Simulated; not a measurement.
## What x(Ca) = 0.75, 8 atoms, Pmmm does to MgSe

Start from MgSe in the rock salt structure (space group Fm-3m, No. 225; a = 5.4722 Å).

The other end (x = 1) is CaSe in the rock salt structure (space group Fm-3m, No. 225): 26.12 Å³/atom, gap 2.52 eV.

The change: a fraction x = 0.75 of the Mg sites is given to Ca, ordered in a cell of 8 atoms (starting symmetry Pmmm) and fully relaxed.

All numbers come from r2SCAN, without spin-orbit coupling. Settings: 8×6×4 k-points, 0.05 eV Fermi–Dirac smearing, for the changed cell.

| quantity | base | changed | shift |
|---|---|---|---|
| volume per atom | 20.48 Å³ | 24.78 Å³ | +4.30 Å³ |
| density | 4.19 g/cm³ | 3.86 g/cm³ | -0.33 g/cm³ |
| shortest interatomic distance | 2.736 Å | 2.817 Å | +0.081 Å |
| band gap | 2.48 eV | 2.65 eV | +0.176 eV |
| gap character (in this cell's own zone, which can be folded) | – | indirect, Γ → X | – |
| electron mass | 0.48 mₑ along k, 0.25 mₑ across (at X) | 0.48 mₑ along a, 0.31 mₑ along b, 0.55 mₑ along c (at X) | – |
| valence-band top at Γ (three highest levels, from the VBM) | 0.00, 0.00, 0.00 eV | 0.00, -0.02, -0.04 eV | – |
| mixing energy | – | +29 meV/atom | – |
| deviation of the volume from the linear (Vegard-type) interpolation | – | +0.3 % | – |
| bowing parameter b of this ordering, from Eg = [1−x] Eg[0] + x Eg[1] − b x [1−x] | – | -0.8 eV | – |
| mean first-shell distances | – | Mg–Se 2.855 Å (end compound 2.736 Å), Ca–Se 2.937 Å (end compound 2.967 Å) | – |

Cost of the whole job for the changed cell (relaxation, final SCF and bands): around 4 core-minutes (rough).

These are small ordered cells, not random alloys; other orderings at the same x differ. Effective masses come from finite differences of ±0.01 Å⁻¹. Along k means along the line from Γ to the band edge. Whether these cells are dynamically stable was not tested. Labels are those of the standard path for the cell's own space group.
